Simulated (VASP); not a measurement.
## Mg2Ge: energy against strain

Mg2Ge (antifluorite, Fm-3m, 21.917 Å³/atom and stress up to 0.13 GPa in the relaxed cell, cube axes along x, y and z) under an equal strain ε along x and y, with z held. PBE in VASP (plane waves, PAW), 480 eV, 8×8×8 Γ-centred mesh, Gaussian smearing 0.05 eV; ions are relaxed, or left where forces stay under 0.02 eV/Å, within the symmetry of each cell.

Here s stands for strain and y for E less E0.

| strain (%) | E less E0 (meV/atom) |
|---|---|
| -3.00 | ? |
| -1.50 | 5.02 |
| -1.00 | 2.39 |
| -0.50 | 0.73 |
| 0.00 | 0.00 |
| 0.50 | 0.17 |
| 1.00 | 1.20 |
| 1.50 | 3.06 |

The 7 complete rows are fitted with a parabola, y against s. Least squares gives y = 0.000 - 0.6300·s + 1.7952·s². Residuals (row less fit): 0.036, -0.035, -0.034, 0.000, 0.036, 0.035, -0.034; standard error 0.043 (degrees of freedom: 4). Twice the quadratic coefficient over the volume, 2 × 1.7952 meV × 10⁴ × 0.1602 / 21.917 Å³, is the elastic constants 2(C11 + C12) = 262 ± 3 GPa (± standard error of the fit, which holds the terms cut off).

### Question
Predict the withheld y at s = -3.00 from the fit, and compare with the calculation.

### Answer
y = 0.000 - 0.6300 × (-3.0) + 1.7952 × (-3.0)² = 18.047 meV/atom. The calculation gives 18.99 meV/atom, 0.943 meV/atom above the prediction (5.0 % of the range of y in the table). The row lies outside the fitted rows, so this is an extrapolation. From the scatter of the fitted rows alone, a prediction at this place has a standard error of 0.164 meV/atom, so the miss is 5.7 times that.

A polynomial of degree 3 through the 11 other runs of the series gives 19.00 there, so most of the miss is curvature that the fit leaves out. This level leaves no gap over 0.05 eV at strain -3.00 %. Rows are the converged runs of the series near zero and its far end, less any whose ions stayed unrelaxed beside relaxed ones; series whose fitted rows scatter by over a few per cent of the range, as at a crossing or softening among them, aren't shown in this form. Most that stay on the fit to the last digits aren't either.
